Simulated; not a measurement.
Zinc-blende GaN stretched along [111] (R3m; not the usual wurtzite phase), r2SCAN with spin-orbit coupling, rigid bands: Condition of this run: uniaxial stress along [111] of -28 GPa (compression positive) (the target of the relaxation). band gap 1.27 eV, N_c = 1.28e18 cm⁻³ and N_v = 6.35e19 cm⁻³ at 300 K, conductivity masses of 0.139 mₑ (electrons) and 0.857 mₑ (holes). Take k_BT = 0.02585 eV.

Q: A film of it is 3 nm thick. Estimate the confinement energies in an infinite well.

A: ħ²π²/(2m t²) = 0.376 eV·nm²/(m/mₑ × t²) gives 301 meV for electrons and 48.8 meV for holes, so the gap would widen to about 1.62 eV. Finite barriers and nonparabolic bands lower this, and with several valleys or bands the heaviest mass along the normal sets the lowest level, not this average.

Q: What thermal injection velocity √(2k_BT/πm) limits a ballistic channel?

A: 1.44e7 cm/s for electrons and 5.81e6 cm/s for holes, a ratio of √(m_h/m_e) = 2.48, for dilute carriers.

Q: Find the intrinsic carrier density and the intrinsic Fermi level.

A: n_i = √(N_c N_v) exp(−E_g/2k_BT) = 9.02e18 × exp(−24.56) = 1.9e8 cm⁻³. The level lies (k_BT/2) ln(N_v/N_c) = 50 meV from mid-gap (positive towards the conduction band). Each 0.1 eV added to the gap lowers n_i by a factor of 6.9.

Rigid, parabolic bands with the computed gap; masses take one relaxation time for all states. Geometry: cell and atoms relaxed with PBEsol.
